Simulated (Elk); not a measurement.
```
CELL_PARAMETERS angstrom
      0.00000     2.18403     2.18403
      2.18403     0.00000     2.18403
      2.18403     2.18403     0.00000
ATOMIC_POSITIONS crystal
  Nb 0.01145 0.01145 0.98855
  N  0.50000 0.50000 0.50000
```

Level of theory: PBEsol, all-electron FP-LAPW, Elk's shipped species files, LAPW+lo basis (Elk).

The set-up and first iterations of an Elk log for NbN (I4mm, 2 atoms in the cell):

```
│ Elk code version 10.2.4 │

All units are atomic (Hartree, Bohr, etc.)

│ Ground-state run starting from atomic densities │

Lattice vectors :
   0.000000000       4.127209099       4.127209099
   4.127209099       0.000000000       4.127209099
   4.127209099       4.127209099       0.000000000

Unit cell volume      :    140.6045623
Brillouin zone volume :    1.764169024

Muffin-tin inner radius fraction :   0.1000000000E-01

Nuclei treated as point charges

Species :    1 (Nb)
 parameters loaded from : Nb.in
 name : niobium
 nuclear charge    :   -41.00000000
 electronic charge :    41.00000000
 atomic mass :    169357.9703
 muffin-tin radius :    2.236000000
 number of radial points in muffin-tin :    597
 atomic positions (lattice), magnetic fields (Cartesian) :
   1 :   0.00000000  0.00000000  0.00000000    0.00000000  0.00000000  0.00000000

Species :    2 (N)
 parameters loaded from : N.in
 name : nitrogen
   [... lines left out ...]

Muffin-tin radius times maximum |G+k| :    10.58000000
 using average radius
Maximum |G+k| for APW functions       :    5.591966173
Maximum (1/2)|G+k|²                   :    15.63504284
Maximum |G| for potential and density :    16.00000000
 potential will be trimmed for |G| > 2 gkmax
Constant for pseudocharge density :    9
Radial integration step length :    4

G-vector grid sizes :     30    30    30
Number of G-vectors :     9721

Maximum angular momentum used for
 APW functions                      :    8
 outer part of muffin-tin           :    6
 inner part of muffin-tin           :    1

Total nuclear charge    :   -48.00000000
Total core charge       :    30.00000000
Total valence charge    :    18.00000000
Total excess charge     :    0.000000000
Total electronic charge :    48.00000000

Effective Wigner radius, rₛ :   0.8876120484

Number of empty states         :    8
Total number of valence states :   17
Total number of core states    :   30

Total number of local-orbitals :   23

Exchange-correlation functional :     22     0     0
 PBEsol, Phys. Rev. Lett. 100, 136406 (2008)
 gradient requirement :    1
 generalised gradient approximation (GGA)

Smearing type :    3
 Fermi-Dirac
Smearing width :   0.3674930000E-02
Effective electronic temperature (K) :    1160.451112

Mixing type :    3
 Broyden mixing, J. Phys. A: Math. Gen. 17, L317 (1984)

Kohn-Sham potential initialised from atomic data
│ Self-consistent loop started │
│ Loop number : 1 │
 total energy                :     -78344.8535773
│ Loop number : 2 │
 total energy                :     -45764.6048379
RMS change in Kohn-Sham potential (target) :    673.2033658     (  0.1000000000E-05)
Absolute change in total energy (target)   :    32580.24874     (  0.1000000000E-03)
│ Loop number : 3 │
 total energy                :     -36121.7206686
RMS change in Kohn-Sham potential (target) :    499.6492426     (  0.1000000000E-05)
Absolute change in total energy (target)   :    17787.94635     (  0.1000000000E-03)
│ Loop number : 4 │
 total energy                :     -3782.43547267
RMS change in Kohn-Sham potential (target) :    43.15814826     (  0.1000000000E-05)
Absolute change in total energy (target)   :    36786.27178     (  0.1000000000E-03)
│ Loop number : 5 │
 total energy                :     -9917.81063249
RMS change in Kohn-Sham potential (target) :    97.50744665     (  0.1000000000E-05)
Absolute change in total energy (target)   :    3061.192786     (  0.1000000000E-03)
│ Loop number : 6 │
 total energy                :     -3446.50200285
RMS change in Kohn-Sham potential (target) :    22.67728281     (  0.1000000000E-05)
Absolute change in total energy (target)   :    7236.606826     (  0.1000000000E-03)
│ Loop number : 7 │
 total energy                :     -184690.562270
RMS change in Kohn-Sham potential (target) :    2784.572600     (  0.1000000000E-05)
   [... lines left out ...]
```

Problem. How does the run end?

Solution. The run ended unconverged after 200 iterations. It gives no final result for the task that was set. The log goes on:

```
Absolute change in total energy (target)   :   0.7966413553E-01 (  0.1000000000E-03)
│ Loop number : 134 │
 total energy                :     -3786.80810417
   [... lines left out ...]
RMS change in Kohn-Sham potential (target) :   0.8003650087E-03 (  0.1000000000E-05)
Absolute change in total energy (target)   :   0.5168451799E-02 (  0.1000000000E-03)
│ Loop number : 198 │
 total energy                :     -3786.41298328
RMS change in Kohn-Sham potential (target) :   0.7164761197E-03 (  0.1000000000E-05)
Absolute change in total energy (target)   :   0.7586138313E-01 (  0.1000000000E-03)
│ Loop number : 199 │
 total energy                :     -3786.52235447
RMS change in Kohn-Sham potential (target) :   0.1333405416E-02 (  0.1000000000E-05)
Absolute change in total energy (target)   :   0.9040584810E-01 (  0.1000000000E-03)
│ Loop number : 200 │
Reached self-consistent loops maximum

Energies :
 Fermi                       :      123.613544300
 total energy                :     -3786.49656819

Density of states at Fermi energy :    24.11855575
 (states/Hartree/unit cell)

Estimated indirect band gap :   0.8867325416E-03
 from k-point     23 to k-point     25
Estimated direct band gap   :   0.5024403183E-01
 at k-point     29

Charges :
 core                        :    30.00000000
 valence                     :    18.00000000
 interstitial                :    16.77110111
 muffin-tins (core leakage)
  species :    1 (Nb)
   atom    1                 :    28.89999855     (  0.1326605577E-05)
  species :    2 (N)
   atom    1                 :    2.328900340     (  0.1315910422E-05)
 total in muffin-tins        :    31.22889889
 total calculated charge     :    47.75628205
 total charge                :    48.00000000
 error                       :   0.2437179474

│ Self-consistent loop stopped │
```

The starting cell has typed, rounded lattice constants, without a prior relaxation at this level. Its lattice was rescaled by up to half a per cent. One atom was moved a little off its site on purpose. Values depend on the basis (sphere radii, cutoffs, local orbitals), which need not be converged. The integrated charge misses the electron count noticeably. With a Fermi energy of about 124 Ha and most of the valence charge outside the spheres, the run sat in an unphysical state, so its last energy, density of states and band gaps say nothing about NbN.

The run was DFT, PBEsol, all-electron FP-LAPW, Elk's shipped species files, LAPW+lo basis. Main settings of its input:

```
setting           value
--------  -------------
xctype               22
rgkmax            10.58
stype                 3
swidth    0.00367493 Ha
ngridk            5 5 5
gmaxvr        16 1/bohr
nxoapwlo              1
rmtscf             0.86
```

These are the values that this program gave, and no reference: the integrated charge misses the electron count noticeably.
